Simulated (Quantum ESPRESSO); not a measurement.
# Several settings converged on Sn (Imma, 2 atoms in the cell)

```xyz
2
Lattice="-2.9237 2.9237 1.5948 2.9237 -2.9237 1.5948 2.9237 2.9237 -1.5948" Properties=species:S:1:pos:R:3 pbc="T T T"
Sn     2.9237     0.0000     0.8474
Sn     0.0000     0.0000     0.0000
```

Base method: PBE, GBRV 1.5 ultrasoft (PBE) pseudopotentials (plane waves; Quantum ESPRESSO).

Base settings: ecutwfc = 40 Ry; ecutrho = 200 Ry; occupations = smearing; smearing = gaussian; degauss = 0.0073499 Ry; potentials = {Sn: sn_pbe_v1.4.uspp.F.UPF}; K_POINTS = automatic 4 4 4 0 0 0; conv_thr = 1e-11 Ry; mixing_beta = 0.5.

The count of work is k-points × plane waves × bands × iterations; it is no time. 

**The cutoff for other potential files**

Level: DFT, PBE, plane waves, PSlibrary ultrasoft (PBE, semicore) pseudopotentials.

In this ladder: pseudopotentials = {Sn: Sn.pbe-dn-rrkjus_psl.1.0.0.UPF}. Moved along: ecutrho.

The second cell is the first with its lattice scaled by 0.98.

The mesh stays at the base's, so the ladder's end is converged at best in this setting alone.

Only quantities that move along the ladder and can be compared are tabulated.

```csv
ecutwfc,free energy less the last step's (meV/atom),energy of the compressed cell less the first (meV/atom),pressure (GPa),largest difference of a force vector from the last step's (eV/Å),count of work / last
25 Ry,35819.01,40.79,-945.50,0.059,0.11
30 Ry,8809.57,-11.59,-300.97,0.023,0.15
38 Ry,704.18,44.08,-32.62,0.001,0.27
47 Ry,146.36,40.65,1.97,0.000,0.31
55 Ry,121.28,40.68,0.47,0.000,0.36
66 Ry,35.06,40.56,0.76,0.000,0.42
82 Ry,11.16,40.54,2.09,0.000,0.65
110 Ry,0.00,40.55,2.02,0.000,1.0
```

Coarsest ecutwfc that holds the energy of the compressed cell less the first within 0.2 meV/atom of the last step, with all finer ones: 47 Ry, at 0.31 of the last step's count of work; the step before is off by 3.5 meV/atom.

Coarsest ecutwfc that holds the pressure within 0.5 GPa of the last step, with all finer ones: 82 Ry; the step before is off by 1.3 GPa.

Coarsest ecutwfc that holds the free energy within 5 meV/atom: not settled: the last two steps still differ by 11 meV/atom, over half the tolerance, so the ladder does not show it.

At the lowest cutoff the pressure lies 948 GPa under the last step's, the usual sign of Pulay stress in an incomplete plane-wave basis.

**The density cutoff**

The second cell is the first with its lattice scaled by 0.98.

The mesh stays at the base's, so the ladder's end is converged at best in this setting alone.

Only quantities that move along the ladder and can be compared are tabulated.

| ecutrho | free energy less the last step's (meV/atom) | energy of the compressed cell less the first (meV/atom) | pressure (GPa) |
|---|---|---|---|
| 80 Ry | -901.08 | 212.63 | 30.98 |
| 120 Ry | -0.68 | 38.59 | 2.00 |
| 160 Ry | 0.07 | 38.57 | 1.84 |
| 200 Ry | 0.06 | 38.57 | 1.84 |
| 240 Ry | 0.10 | 38.57 | 1.84 |
| 320 Ry | -0.02 | 38.57 | 1.85 |
| 400 Ry | -0.05 | 38.57 | 1.84 |
| 480 Ry | 0.00 | 38.57 | 1.84 |
| 640 Ry | 0.00 | 38.57 | 1.84 |

Coarsest ecutrho that holds the energy of the compressed cell less the first within 2 meV/atom of the last step, with all finer ones: 120 Ry; the step before is off by 170 meV/atom.

Coarsest ecutrho that holds the free energy within 1 meV/atom of the last step, with all finer ones: 120 Ry; the step before is off by 900 meV/atom.

Coarsest ecutrho that holds the pressure within 1 GPa of the last step, with all finer ones: 120 Ry; the step before is off by 29 GPa.

On the base run: the starting cell has typed, rounded lattice constants, without a prior relaxation at this level. Its lattice was rescaled by up to half a per cent. One atom was moved a little off its site on purpose. Without a gap this mesh is coarse (it stands for a supercell whose shortest vector is 13 Å).
